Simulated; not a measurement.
# Computed paths: Sr vacancy in SrMoO4 (I4_1/a), charge state -2

Consider Sr vacancy in SrMoO4 (I4_1/a), charge state -2. Level of theory: PBE, PAW (plane waves to 420 eV).

96-site cell at the relaxed PBE lattice, the Γ point alone, smearing 0.01 eV, spin-restricted, no finite-size correction. Static, classical nuclei. The charge state is imposed; whether it is stable for some Fermi level was not computed. Forms of the defect that were not tried may lie lower.

Barriers: single points on a 2×2×2 k-point mesh shifted by half a step at the bands' geometries.

| Route | Start site over the lowest site run (eV) | Hop (Å) | Forward barrier (eV) | Backward barrier (eV) | Neighbours at the start | Neighbours at the saddle | Saddle order | Forward, on the band's own sampling (eV) |
|---|---|---|---|---|---|---|---|---|
| a nearby Sr atom hops onto the vacant site | 0.00 | 3.86 | 1.67 | 1.67 | O at 2.51, O at 2.56, O at 2.58, O at 2.64, O at 2.65, 2 O at 2.70, O at 2.71 Å | 2 O at 2.27, 2 O at 2.52 Å | not checked, on a symmetry element | 1.67 |

Paths come from nudged elastic bands with a climbing image.  A band can be held on a symmetry element, so unchecked saddle points there may be too high.
